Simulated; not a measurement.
**Ti, response to strain**

The reference is Ti in the hcp (Mg type) structure (space group P6_3/mmc, No. 194; relaxed with 0.1 eV smearing).

```
Ti
1.0
    2.93950     0.00000     0.00000
   -1.46975     2.54568     0.00000
    0.00000     0.00000     4.65386
Ti
2
Direct
  0.33333   0.66667   0.75000
  0.66667   0.33333   0.25000
```

Cartesian axes are those of the cell as printed.

Strains are applied to the cell and any free atomic positions relax; under biaxial strain the out-of-plane vector relaxes too.

Levels (PAW, earlier PAW set): PBE (420 eV, no spin-orbit coupling); r2SCAN (500 eV, without spin-orbit coupling).

The base cell above is that of PBE; each level relaxes its own structures.

Notes on the quantities. pressure: mean of the normal stresses, compression positive.

```tsv
case	pressure, PBE	pressure, r2SCAN
biaxial strain −4.16 %, plane normal [001], relaxed out of plane	5.8 GPa	?
biaxial strain −3.64 %, plane normal [001], relaxed out of plane	5.1 GPa	5.7 GPa
biaxial strain −2.07 %, plane normal [001], relaxed out of plane	2.8 GPa	3.1 GPa
biaxial strain +3.48 %, plane normal [001], relaxed out of plane	-4.0 GPa	-4.4 GPa
biaxial strain +3.79 %, plane normal [001], relaxed out of plane	-4.3 GPa	?
biaxial strain +4.66 %, plane normal [001], relaxed out of plane	-5.0 GPa	?
isotropic strain +4.84 %	-12.1 GPa	-12.8 GPa
uniaxial strain ε_yy = +0.21 %	-0.2 GPa	?
uniaxial strain ε_zz = −1.63 %	1.9 GPa	2.0 GPa
strain tensor (xx, yy, zz, yz, xz, xy) = (−0.95, −0.45, +0.19, +0.62, +0.64, +0.56) %	1.4 GPa	?
tensor shear ε_xy = +0.89 %	0.0 GPa	0.0 GPa
strain tensor (xx, yy, zz, yz, xz, xy) = (−0.63, +0.07, −0.13, −0.53, +0.38, +1.95) %	0.8 GPa	?
```

### Question
Some entries are withheld; estimate them.

### Answer

- biaxial strain −4.16 %, plane normal [001], relaxed out of plane, pressure, r2SCAN: 6.6 GPa
- biaxial strain +3.79 %, plane normal [001], relaxed out of plane, pressure, r2SCAN: -4.8 GPa
- biaxial strain +4.66 %, plane normal [001], relaxed out of plane, pressure, r2SCAN: -5.6 GPa
- uniaxial strain ε_yy = +0.21 %, pressure, r2SCAN: -0.2 GPa
- strain tensor (xx, yy, zz, yz, xz, xy) = (−0.95, −0.45, +0.19, +0.62, +0.64, +0.56) %, pressure, r2SCAN: 1.5 GPa
- strain tensor (xx, yy, zz, yz, xz, xy) = (−0.63, +0.07, −0.13, −0.53, +0.38, +1.95) %, pressure, r2SCAN: 0.9 GPa

The two levels differ by at most about 0.8 GPa. They put the cases in the same order.

No phonon test of stability was made. The final runs are not spin-polarised.
